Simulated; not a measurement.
## C_O in monoclinic ZrO2

Method: PBE, PAW (plane waves to 420 eV). A 2×2×2 supercell of 96 sites was used; the energies come from a 2×2×2 shifted sampling of its zone. Site at the start: the O(1,3-fold) site. Finite-size correction: monopole term and site-potential alignment. Dielectric constants: PBE linear response of the host. Finite-size and sampling errors can reach tenths of an eV here.  Spin–orbit coupling is left out. Each state is the lowest found from its start.

Formation energies E_f are given with the Fermi level at the valence-band maximum. Chemical conditions: O-rich (Δμ(O) = 0.00 eV, Δμ(C) = -4.05 eV, bounded by CO2 (Pa-3); only phases computed here count, gases as isolated molecules at 0 K); Zr-rich (Δμ(O) = -5.13 eV, Δμ(C) = -1.72 eV, bounded by ZrC (Fm-3m); only phases computed here count, gases as isolated molecules at 0 K). Reference phases: C: graphite, O: O2 molecule in a box.

```csv
charge,moment (μB),point group,largest move off a lattice site (Å),image correction with alignment (eV),"E_f, O-rich (eV)","E_f, Zr-rich (eV)",above the lowest spin state (eV)
+1,1.0,C1,0.89,0.07,10.72,3.26,0.00
0,2.0,C1,0.16,0.00,13.07,5.60,0.00
0,not spin-polarised,C1,0.30,0.00,13.55,6.09,0.49
−1,1.0,C1,0.24,0.07,15.02,7.56,0.00
−2,not spin-polarised,C1,0.22,0.30,17.15,9.69,0.00
```

Point groups are those of the whole cell at tolerances of 0.03 and 0.1 Å ("near" where only the looser one holds); none is given for unsettled states.

Transition levels above the valence-band maximum: ε(+1/0) = 2.35 eV; ε(0/−1) = 1.96 eV; ε(−1/−2) = 2.13 eV. On the lower envelope of the charges computed (+1 to −2; none above +1 was tried), inside the gap: (+1/−2) at 2.14 eV. The −1 state lies almost on this envelope there, so within the errors above it isn't settled whether −1 or the neutral state has a stable range of its own.

Flagged in the runs: a host whose relaxation on this sampling wasn't shown to rest, a strain field that reaches the edge of the cell.

All states together cost about 9 core-hours (a rough figure).
